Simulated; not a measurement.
Start from CaTiO₃ in the cubic perovskite structure (space group Pm-3m, No. 221; a = 3.8824 Å; a model cell). Axes: x, y, z lie along the cube axes.

Calculations: PBE, no spin-orbit coupling, earlier PAW set.

A first run, uniaxial strain ε_xx = +0.82 %, gives secant values C11 ≈ 320 GPa and C12 ≈ 96 GPa from its stress. A second run applies isotropic strain +1.42 %.

What does linear elasticity predict for the bulk modulus −ΔP/(ΔV/V₀) in the second run, and what does the run give?

Linear elasticity: (C11 + 2 C12)/3 = 170 GPa. The run gives 160 GPa; any difference comes from nonlinear terms at these strains and numerical noise.

Stability against distortions was not tested. The final runs are not spin-polarised. Many cubic perovskites are stable only at high temperature; tilts and polar distortions were not tested.
